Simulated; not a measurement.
Surface dipole of F on the unreconstructed (111) surface of fcc Cu against coverage, at the site 'hollow Cu-Cu-Cu over Cu at depth 4.1 Å', the lowest in the largest cell among the sites where it stayed whole and in place in three cells or more (slabs this thin don't tell apart sites within some 0.05 eV). Each cell holds one F; the change of the work function counts from the clean slab in the same cell, the adsorption energy from ½ F2(g) (no zero-point or thermal terms).

Computed with PBE (plane waves to 420 eV, PAW).

Slabs of 4 planes (6.2 Å), the lower half held, dipole-corrected, Fermi-Dirac smearing 0.1 eV, no spin-orbit coupling.

| area an adsorbate A (Å²) | k-mesh | Δφ (eV) | E_ads (eV) | height (Å) | moment of the cell (μB) |
|---|---|---|---|---|---|
| 51.4 | 4x4 | 0.39 | -2.74 | 1.46 | no spin |
| 22.8 | 6x6 | 0.95 | -2.68 | 1.48 | no spin |
| 11.4 | 6x12 | 1.94 | -2.52 | 1.39 | no spin |

Work out the dipole that each adsorbate adds along the outward normal, from the Helmholtz relation, and say how it changes with coverage.

A sheet of dipoles p at n = 1/A per area shifts the vacuum level, Δφ = −e n p/ε₀, so p = −ε₀ A Δφ/e with ε₀ = 0.005526 e/(V·Å) and 1 e·Å = 4.803 D. A = 51.4 Å²: p = -0.111 e·Å = -0.53 D. A = 22.8 Å²: p = -0.120 e·Å = -0.57 D. A = 11.4 Å²: p = -0.122 e·Å = -0.59 D. The dipole points into the surface at the lowest coverage (positive end inward, raising the work function) and reaches 110 % of that size in the densest layer.

Topping's model of dipoles that weaken each other is not fitted: it wants three cells n × n with a clear dipole that keeps its sign and shrinks with coverage.

Binding. From the thinnest to the densest layer E_ads moves by 0.21 eV: binding is weaker in the densest layer. The k-meshes are equally dense in reciprocal space in all three cells, but the slabs are thin, which leaves some hundredths of an eV open.
